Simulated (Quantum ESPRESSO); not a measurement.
Quantum ESPRESSO run on SrF2 (Fm-3m, 3 atoms in the cell): self-consistent single point.

Method: PBE, SSSP 1.1.2 efficiency (PBE) pseudopotentials (plane waves; Quantum ESPRESSO).

The change in words: lattice scaled by 1.03. Reference geometry:
```yaml
crystal:
  lattice:
    - [0.00000, 2.91030, 2.91030]
    - [2.91030, 0.00000, 2.91030]
    - [2.91030, 2.91030, 0.00000]
  atoms:
    - { symbol: Sr, position: [0.00000, 0.00000, 0.00000] }
    - { symbol: F, position: [0.75000, 0.75000, 0.75000] }
    - { symbol: F, position: [0.25000, 0.25000, 0.25000] }
```

Reference input (self-consistent single point, DFT, PBE, plane waves, SSSP 1.1.2 efficiency (PBE) pseudopotentials): ecutwfc = 40 Ry; ecutrho = 320 Ry; occupations = fixed; potentials = {Sr: Sr_pbe_v1.uspp.F.UPF, F: f_pbe_v1.4.uspp.F.UPF}; K_POINTS = automatic 7 7 7 0 0 0; nbnd = 16; conv_thr = 1e-10 Ry; mixing_beta = 0.7. This run's input differs from it in these lines:

```diff
@@ -9,3 +9,3 @@
  ibrav = 0
- celldm(1) = 7.7777131634
+ celldm(1) = 8.0110443979
  nat = 3
```

Log, with long lists cut:

```
     Self-consistent Calculation

     iteration #  1     ecut=    40.00 Ry     beta= 0.70

     negative rho (up, down):  6.350E-02 0.000E+00

     total energy              =    -167.69891453 Ry
     estimated scf accuracy    <       0.49879921 Ry

     iteration #  2     ecut=    40.00 Ry     beta= 0.70

     negative rho (up, down):  6.433E-02 0.000E+00

     total energy              =    -167.79767188 Ry
     estimated scf accuracy    <       0.63860568 Ry

     iteration #  3     ecut=    40.00 Ry     beta= 0.70

     negative rho (up, down):  6.548E-02 0.000E+00

     total energy              =    -167.92632974 Ry
     estimated scf accuracy    <       0.00334738 Ry

   [... 7 blocks of this kind left out ...]

     iteration # 11     ecut=    40.00 Ry     beta= 0.70

     negative rho (up, down):  6.526E-02 0.000E+00

     total energy              =    -167.92806900 Ry
     estimated scf accuracy    <          1.4E-10 Ry

     iteration # 12     ecut=    40.00 Ry     beta= 0.70

     negative rho (up, down):  6.526E-02 0.000E+00
     End of self-consistent calculation

     highest occupied, lowest unoccupied level (ev):     2.3172    8.7463

!    total energy              =    -167.92806900 Ry
     estimated scf accuracy    <          1.3E-11 Ry

     convergence has been achieved in  12 iterations

     negative rho (up, down):  6.526E-02 0.000E+00

     Forces acting on atoms (cartesian axes, Ry/au):

     atom    1 type  1   force =     0.00000000   -0.00000000   -0.00000000
   [... zero for the other atoms too ...]

     Total force =     0.000000     Total SCF correction =     0.000000

     negative rho (up, down):  6.526E-02 0.000E+00
          total   stress  (Ry/bohr**3)                   (kbar)     P=      -41.56
  -0.00028251  -0.00000000  -0.00000000          -41.56       -0.00       -0.00
  -0.00000000  -0.00028251  -0.00000000           -0.00      -41.56       -0.00
  -0.00000000  -0.00000000  -0.00028251           -0.00       -0.00      -41.56

   JOB DONE.
```

The run converged in 12 iterations. Against the reference run the free energy goes up by 14.4 meV/atom, the pressure goes from 0.92 to -4.16 GPa and the gap on the mesh goes from 6.902 to 6.429 eV.

The starting cell comes from a database of computed structures (which also holds hypothetical and non-ambient phases and stackings), without a prior relaxation at this level. Its lattice was rescaled by a random factor within 2.5 % of one. For this run, on top of that: lattice scaled by 1.03.
